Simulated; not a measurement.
Start from Cu₃N (space group Pm-3m, No. 221; a = 3.765 Å). Axes: x, y, z lie along the cube axes.

All numbers come from PBEsol (PAW, no spin-orbit coupling), earlier PAW set.

Base values:

Pressure: 0.0 GPa
Shortest interatomic distance: 188.2 pm

Now apply this change: compressive biaxial strain of 3.32 % in the plane normal to [110], as in epitaxy on a mismatched substrate; the out-of-plane cell vector and the atoms relax.

Question: Predict the new pressure and shortest interatomic distance.

Answer: The pressure (mean of the normal stresses, compression positive) goes from zero to 4.4 GPa; the shortest interatomic distance falls by 6.2 pm, from 188.2 pm to 182.0 pm.

No phonon test of stability was made. All final runs are without spin polarisation. Gaps under 0.05 eV, about the width of the smearing, are given as zero.
